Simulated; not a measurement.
Surface energy of the (100) surface of rock-salt SrO in its 1x1 cell (cut with top plane O + Sr, bottom plane O + Sr), outermost plane spacing 2.60 Å in the ideal cut, worked from total energies, which count from the potentials' own zero.

These are r2SCAN, at the PBE geometry (plane waves to 500 eV, PAW) values and carry that method's errors.

Slab: 12 atoms, O6Sr6, 13.0 Å thick at the start; k 7x7x1, smearing 0.025 eV, dipole-corrected; single point; on the structure that PBE left under its start's symmetry; no spin, no spin-orbit, no U.

| quantity | value |
|---|---|
| slab, O6Sr6 | -24761.2360 eV |
| bulk cell, OSr, on the slab's in-plane mesh | -4127.0512 eV |
| area of one face | 13.495 Å² |

Question: What surface energy follows, as the mean over the slab's two faces?

Answer: the slab holds N = 6 bulk cells, so E(slab) − N·E(bulk) = 1.071 eV. Divided by 2A = 26.99 Å² this is 39.7 meV/Å², and with 1 eV/Å² = 16.02 J/m², γ = 0.64 J/m².
